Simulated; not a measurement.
This concerns the energy of cell A over Ni (fcc) and Si (diamond). Reaction: 2 Ni (fcc) + 20 Si (diamond) → cell A. The sign is products less reactants. The value is per atom of the right-hand side.

Cell A: a periodic stack of composition Ni2Si20, 2.72 g/cm³, strained in plane, with a, b and their angle held at those of Si (diamond, Fd-3m); spin state with PBE: no moments, k-point mesh 9×9×1.
```
CELL_PARAMETERS angstrom
      3.86767     0.00000     0.00008
      1.93383     3.34950     0.00008
     -1.93318    -1.11612    32.03460
ATOMIC_POSITIONS crystal
  Ni 0.00154 0.00154 0.00473
  Si 0.33993 0.33993 0.01990
  Si 0.65973 0.65973 0.97927
  Ni 0.36431 0.36431 0.09283
  Si 0.70613 0.70613 0.11829
  Si 0.02592 0.02592 0.07766
  Si 0.63521 0.63521 0.90585
  Si 0.29374 0.29374 0.88142
  Si 0.26911 0.26911 0.80748
  Si 0.92758 0.92758 0.78286
  Si 0.90296 0.90296 0.70893
  Si 0.56142 0.56142 0.68430
  Si 0.53677 0.53677 0.61038
  Si 0.19523 0.19523 0.58574
  Si 0.73064 0.73064 0.19171
  Si 0.07211 0.07211 0.21615
  Si 0.09674 0.09674 0.29008
  Si 0.43827 0.43827 0.31470
  Si 0.46290 0.46290 0.38863
  Si 0.80443 0.80443 0.41326
  Si 0.82909 0.82909 0.48718
  Si 0.17063 0.17063 0.51182
```

Reference: Ni (fcc, Fm-3m), 1 atom in the cell; spin state with PBE: net moment 0.6 μB a cell, k-point mesh 30×30×30 on the run's own vectors. Conventional cell: a = b = c = 3.5212 Å, α = β = γ = 90.00°.

Reference: Si (diamond, Fd-3m), 2 atoms in the cell, the relaxed perfect crystal repeated, atoms not moved again, k-point mesh 9×9×9 on the run's own vectors.

All numbers come from an electronic-structure code, plane waves with PAW, its PAW set soft_1, cutoff 420 eV, 500 eV for r2SCAN. The structures are at rest with PBE, within the held lattices; other levels are single points on them. Neutral cells; Fermi-Dirac smearing of at most 0.10 eV in the solids, energies taken to zero width. The lattices are those relaxed with PBE or held as stated, so at other levels the solids can be strained, which adds to the spread. Larger cells are relaxed from a start prepared with the learned potential CHGNet till forces fall under 0.03 eV/Å, which some starts already meet. A dispersion term (D3(BJ), or D4 for r2SCAN) was computed beside these levels and is taken off wherever the name lacks it. Space groups of crystals are read within 0.01 Å. Nuclei at rest; no vibrational terms. No structure search was made; lower ones may exist. Spin states are those reached from the starting moments, not proven ground states. No correction for cell size. Cell A has symmetry R-3m within 0.02 Å and got no random move, so less symmetric positions, which may lie lower, weren't tried.

Task: Predict the value from PBE.

Result: -76 meV/atom, for 2 Ni (fcc) + 20 Si (diamond) → cell A.

Task: How does the value move with the functional?

Result: 
```json
[
 {"Method": "r2SCAN", "value (meV/atom)": "-75", "less PBE": "1"}
]
```

The levels shown span only 1 meV/atom, too little to tell them apart.
